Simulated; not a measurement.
BaS (rock salt type) under epitaxial strain on (001)

In-plane vectors held, the normal and the atoms relaxed at PBE; strains carry about 0.1 % of mesh error. Materials are held in the type named, stable or not.

Values marked by level come from PBE (plane waves to 420 eV, PAW); r2SCAN (plane waves to 500 eV, PAW); PBE with spin-orbit coupling (plane waves to 420 eV, PAW); HSE06 (plane waves to 420 eV, PAW); HSE06 with spin-orbit coupling (plane waves to 420 eV, PAW). Geometries and values that name no level are of the first. Values not marked SOC have no spin–orbit coupling; PBE gaps are too small against experiment. HSE06 ran on meshes of its own (4×4×3); its edges and gaps are taken over the mesh and over extra points off it, mostly where PBE has its edges.

```json
[
 {"in-plane lattice of": "NaI", "strain a1 (%)": "+1.58", "strain a2 (%)": "+1.58", "strain along the normal (%)": "-0.61", "PBE gap (eV)": "2.22", "HSE06 gap (eV)": "3.13", "HSE06+SOC gap (eV)": "–"},
 {"in-plane lattice of": "PbTe", "strain a1 (%)": "+2.19", "strain a2 (%)": "+2.19", "strain along the normal (%)": "-0.83", "PBE gap (eV)": "2.21", "HSE06 gap (eV)": "3.12", "HSE06+SOC gap (eV)": "–"},
 {"in-plane lattice of": "BaSe", "strain a1 (%)": "+3.56", "strain a2 (%)": "+3.56", "strain along the normal (%)": "-1.32", "PBE gap (eV)": "2.20", "HSE06 gap (eV)": "–", "HSE06+SOC gap (eV)": "–"},
 {"in-plane lattice of": "KBr", "strain a1 (%)": "+4.26", "strain a2 (%)": "+4.26", "strain along the normal (%)": "-1.54", "PBE gap (eV)": "2.19", "HSE06 gap (eV)": "3.11", "HSE06+SOC gap (eV)": "–"},
 {"in-plane lattice of": "SrTe", "strain a1 (%)": "+4.53", "strain a2 (%)": "+4.53", "strain along the normal (%)": "-1.66", "PBE gap (eV)": "2.19", "HSE06 gap (eV)": "3.10", "HSE06+SOC gap (eV)": "3.08"}
]
```
